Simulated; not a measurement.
**Amorphous Si$_{24}$O$_{51}$Mo**

It comes from a melt-quench run on a machine-learned potential (CHGNet), relaxed afterwards by DFT. O atoms were pushed apart under 1.9 Å during the dynamics, to hinder bonds among them. The hot cell started wider than the set density and was brought back towards it in steps. It is the lowest in DFT energy of 2 quenches. It is a model cell: composition and starting density were chosen by hand, and all elements were melted together. No dispersion term was used.

Methods: PBE, scalar-relativistic without spin-orbit coupling; r2SCAN, scalar-relativistic without spin-orbit coupling; HSE06, scalar-relativistic without spin-orbit coupling. Geometry, pressure, stress and energy are those of the PBE run. Its sampling: a 2×2×2 Γ-centred mesh; Fermi-Dirac width 0.02 eV; no spin polarisation. Other functionals are single points at the zone centre (r2SCAN at 500 eV; exact exchange cut at the cell's faces), free to take moments where seeds were set. At PBE the levels at both edges of the gap are localised (band-tail or defect states), and the nearest spread-out levels lie 5.5 eV apart at the zone centre.

```json
{
  "number_of_atoms_in_the_cell": "76",
  "Density (held, not predicted)": "2.30 g/cm³",
  "volume_per_atom": "15.05 Å³",
  "Pressure on a 2×2×2 Γ-centred mesh": "1.32 GPa",
  "Largest force and stress component on that mesh (the relaxation ran on the zone centre alone)": "0.04 eV/Å and 1.4 GPa",
  "Gap between localised states on a 2×2×2 Γ-centred mesh (PBE)": "0.42 eV",
  "Gap between localised states at the zone centre (PBE)": "0.41 eV",
  "Gap between localised states at the zone centre (r2SCAN)": "0.66 eV",
  "Gap between localised states at the zone centre (HSE06)": "1.82 eV"
}
```

Neighbours within Si-Si 2.60 Å, Si-O 1.90 Å, Si-Mo 2.74 Å, O-O 1.58 Å, O-Mo 2.42 Å, Mo-Mo 3.04 Å count as bonded. Two cations that share two anions don't count as bonded, nor two that share one unless they lie closer than Si-Si 2.38 Å, Si-Mo 2.66 Å, Mo-Mo 2.95 Å.

```json
{
  "Mean coordination of Si by anions": "4.00 (24 with 4)",
  "Mean coordination of O": "1.98 (3 with 1, 46 with 2, 2 with 3)",
  "Mean coordination of Mo by anions": "5.00 (1 with 5)",
  "Mean Si-O bond": "1.636 Å (spread 0.027 Å, 96 counted)",
  "Mean O-Mo bond": "1.959 Å (spread 0.271 Å, 5 counted)"
}
```

Its density started from a set value of 2.30 g/cm³. The quench (nominally 400 K/ps over its main leg) was far faster than any real one, so the model tends to hold more defects than a real film. A cell of this size samples the disorder only roughly. The volume was held where the preparation left it and the shape relaxed, at a PBE pressure of 1.3 GPa. Stress components on the final sampling reach 1.4 GPa.
